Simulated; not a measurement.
```
CELL_PARAMETERS angstrom
      0.00000     2.68327     2.68327
      2.68327     0.00000     2.68327
      2.68327     2.68327     0.00000
ATOMIC_POSITIONS crystal
  Si 0.00000 0.00000 0.00000
  Si 0.25000 0.25000 0.25000
```

Level of theory: LDA, finite-displacement electron-phonon coupling, linearised Boltzmann equation (plane waves, PAW, scalar-relativistic). Condition of this run: hydrostatic pressure 2 GPa (the target of the relaxation). Geometry: relaxed with this functional, without spin-orbit coupling, then loaded as said.

**Question.** What phonon-limited electron drift mobility does this give at 300 K?

**Answer.** 1580 cm²/(V·s).

Scattering by harmonic phonons alone: no impurities, screening or carrier-carrier scattering, bands fixed at 0 K. On a fine mesh of half the divisions (50×50×50 instead of 100×100×100) the value is 1601 cm²/(V·s). The mesh was bound by memory.
